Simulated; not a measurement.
## Mg2Sn: pressure 15 GPa

Start from Mg2Sn (space group Fm-3m, No. 225; a = 6.7456 Å).

Now apply this change: a hydrostatic pressure of 15 GPa.

All numbers come from PBEsol (PAW, no SOC), earlier PAW set. Settings: 12×12×12 k-points, 0.05 eV Fermi–Dirac smearing.

The density rises by 0.88 g/cm³, from 3.62 g/cm³ to 4.50 g/cm³ and the shortest interatomic distance shrinks by 0.205 Å, from 2.921 Å to 2.716 Å. The enthalpy H = E + PV relative to the base's energy is +2.12 eV/atom and the band gap is still zero.

Final structure:

```xyz
3
Lattice="0.0000 3.1360 3.1360 3.1360 0.0000 3.1360 3.1360 3.1360 0.0000" Properties=species:S:1:pos:R:3 pbc="T T T"
Sn     0.0000     0.0000     0.0000
Mg     1.5680     1.5680     1.5680
Mg     4.7040     4.7040     4.7040
```

Cost of the whole job for the changed cell (relaxation, final SCF and bands): very roughly 40 core-seconds.

Load acts through the strain it causes; cell and atoms are relaxed under it. Stability against distortions was not tested. No other phases were tried under pressure.
